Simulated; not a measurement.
What pressure 0.3 GPa does to HfS2

Take HfS2 in the CdI2 type structure (space group P-3m1, No. 164; a = 3.547 Å, c = 5.577 Å; layered, stacked along the Cartesian z axis) as the base.

It is then changed as follows: a hydrostatic pressure of 0.3 GPa.

Calculations: PBEsol-D3(BJ) (PAW, no spin-orbit coupling). Settings: 11×11×6 k-points, 0.05 eV Fermi–Dirac smearing.

```tsv
quantity	base	changed	shift
density	6.63 g/cm³	6.67 g/cm³	+0.04 g/cm³
lattice parameter a	6.704 bohr	6.694 bohr	-0.0094 bohr
c/a ratio	1.572	1.568	-0.004
shortest interatomic distance	4.754 bohr	4.751 bohr	-0.003 bohr
enthalpy H = E + PV relative to the base's energy	–	+0.04 eV/atom	–
band gap	0.45 eV	0.41 eV	-0.04 eV
gap character	indirect, Γ → L	indirect, Γ → L	–
smallest direct gap	1.50 eV	1.47 eV	-0.03 eV
width of the top valence band	2.39 eV	2.42 eV	+0.03 eV
hole mass	0.18 mₑ along c, 3.0 mₑ across (at Γ)	0.17 mₑ along c, 2.5 mₑ across (at Γ)	–
valence-band top at Γ (three highest levels, from the VBM)	0.00, -0.29, -0.29 eV	0.00, -0.31, -0.31 eV	–
```

Final structure:

```xyz
3
Lattice="3.5425 0.0000 0.0000 -1.7713 3.0679 0.0000 0.0000 0.0000 5.5551" Properties=species:S:1:pos:R:3 pbc="T T T"
Hf     0.0000     0.0000     0.0000
S      1.7713     1.0226     1.4618
S      0.0000     2.0453     4.0933
```

Cost of the whole job for the changed cell (relaxation, final SCF and bands): about 40 core-seconds (a rough figure).

Spin-orbit coupling, missing from the scalar runs, can matter with Hf. Load acts through the strain it causes; cell and atoms are relaxed under it. Effective masses come from finite differences of ±0.01 Å⁻¹. Stability against distortions was not tested.
